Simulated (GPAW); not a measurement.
Worked example: self-consistent single point of BaAl₂Si₂ (Cmcm, 10 atoms in the cell) in GPAW.

Method: PBEsol, GPAW PAW datasets PBEsol (made by gpaw-setup), then spin-orbit coupling non-self-consistently (plane waves; GPAW 25.7.0).

```xyz
10
Lattice="2.1768 -5.4258 0.0000 2.1768 5.4258 0.0000 0.0000 0.0000 10.2221" Properties=species:S:1:pos:R:3 pbc="T T T"
Ba     2.1768    -4.4949     2.5555
Ba     2.1768     4.4949     7.6666
Al     2.1768    -1.3146     4.7582
Al     2.1768     1.3146     5.4639
Al     2.1768     1.3146     9.8692
Al     2.1768    -1.3146     0.3529
Si     2.1768    -3.2402     8.8687
Si     2.1768     3.2402     1.3534
Si     2.1768     3.2402     3.7576
Si     2.1768    -3.2402     6.4644
```

Reference input (self-consistent single point, DFT PBEsol, plane waves, GPAW PAW datasets PBEsol (made by gpaw-setup)): mode = pw; ecut = 550 eV; xc = PBEsol; kpts = 4 4 2; mesh shift (steps) = 0.5 0.5 0.5; occupations.name = methfessel-paxton; occupations.width = 0.1 eV; occupations.order = 1; nbands = -14; symmetry.symmorphic = false; symmetry.tolerance = 0.0005; maxiter = 150. This run's input differs from it in these lines:

```diff
@@ -2,2 +2,4 @@
 from ase.units import GPa
+from gpaw.occupations import create_occ_calc
+from gpaw.spinorbit import soc_eigenstates
 from gpaw import GPAW
@@ -24,3 +26,4 @@
             occupations={'name': 'methfessel-paxton', 'width': 0.1, 'order': 1},
-            nbands=-14,
+            nbands=-32,
+            convergence={'bands': -2},
             symmetry={'symmorphic': False, 'tolerance': 0.0005},
@@ -38 +41,7 @@
 
+soc = soc_eigenstates(calc, n2=-2, occcalc=create_occ_calc({'name': 'fermi-dirac', 'width': 0.1}))
+eig_soc = soc.eigenvalues()
+ne = calc.get_number_of_electrons()
+print('Fermi level with spin-orbit (eV):', round(soc.fermi_level, 4))
+print('Lowest level ne + 1 less highest level ne (eV):', round(eig_soc[:, round(ne)].min() - eig_soc[:, round(ne) - 1].max(), 4))
+
```

Log, with long lists cut:

```
     iter     time        total  log10-change:
                         energy   eigst   dens
iter:   1 --:--:--   -47.116706   +1.71
iter:   2 --:--:--   -46.909392   +0.87  -0.95
iter:   3 --:--:--   -46.131271   +0.47  -0.99
iter:   4 --:--:--   -46.146536   -0.47  -1.32
iter:   5 --:--:--   -46.079897   -0.69  -1.40
iter:   6 --:--:--   -46.076459   -1.28  -1.79
iter:   7 --:--:--   -46.050476   -1.85  -1.94
iter:   8 --:--:--   -46.050333   -2.40  -2.51
iter:   9 --:--:--   -46.049344c  -2.67  -2.55
iter:  10 --:--:--   -46.049185c  -3.12  -2.87
iter:  11 --:--:--   -46.049146c  -3.51  -3.06
   [... lines left out ...]
iter:  15 --:--:--   -46.049133c  -2.43  -3.69
iter:  16 --:--:--   -46.049133c  -2.93  -3.91
iter:  17 --:--:--   -46.049132c  -3.44  -3.94
iter:  18 --:--:--   -46.049132c  -3.98  -3.99
iter:  19 --:--:--   -46.049132c  -4.50  -4.35c
iter:  20 --:--:--   -46.049132c  -4.77  -4.40c
iter:  21 --:--:--   -46.049132c  -5.26  -4.66c
iter:  22 --:--:--   -46.049132c  -5.60  -4.70c
iter:  23 --:--:--   -46.049132c  -6.06  -4.79c
iter:  24 --:--:--   -46.049132c  -6.29  -4.90c
iter:  25 --:--:--   -46.049132c  -6.89  -5.01c
iter:  26 --:--:--   -46.049132c  -7.23  -5.05c
iter:  27 --:--:--   -46.049132c  -7.43c -5.20c
Converged after 27 iterations.

Dipole moment: (-0.000000, -0.000000, -0.000000) |e|*Ang

Energy contributions relative to reference atoms: (reference = -500228.753802)

Kinetic:        +42.765679
Potential:      -30.179380
External:        +0.000000
XC:             -58.486733
Entropy (-ST):   -0.004887
Local:           -0.145440
SIC:             +0.000000
--------------------------
   [... lines left out ...]
Free energy:    -46.050761
   [... lines left out ...]
  1    23      5.58026    2.00000
  1    24      7.14373   -0.00000
  1    25      7.27361   -0.00000

Fermi level: 6.43810

No gap
No difference between direct/indirect transitions
Energy (eV): -46.049132

Forces in eV/Ang:
  0 Ba    0.00000    0.02128    0.00000
  1 Ba    0.00000   -0.02128   -0.00000
  2 Al    0.00000   -0.08178   -0.11123
  3 Al    0.00000    0.08178    0.11123
  4 Al    0.00000    0.08178   -0.11123
  5 Al    0.00000   -0.08178    0.11123
  6 Si    0.00000   -0.09368   -0.03761
  7 Si    0.00000    0.09368    0.03761
  8 Si    0.00000    0.09368   -0.03761
  9 Si    0.00000   -0.09368    0.03761

Stress tensor:
     0.005737     0.000000     0.000000
     0.000000     0.014711     0.000000
     0.000000     0.000000     0.011086
Stress (GPa, Voigt): [0.9192 2.357  1.7762 0.     0.     0.    ]
Traceback (most recent call last):
   [... frames left out ...]
AssertionError
```

The self-consistent run converged after 27 iterations; the error came afterwards, in the spin-orbit step (`soc_eigenstates`), while it mapped the states onto symmetry-equivalent k-points. The energy, forces and stress above are therefore without spin-orbit coupling, and no spin-orbit levels were obtained. GPAW prints stress with tension positive. 

The starting cell comes from a database of computed structures (which also holds hypothetical and non-ambient phases and stackings), without a prior relaxation at this level.

Cost on one core of a shared machine: roughly 2 min.
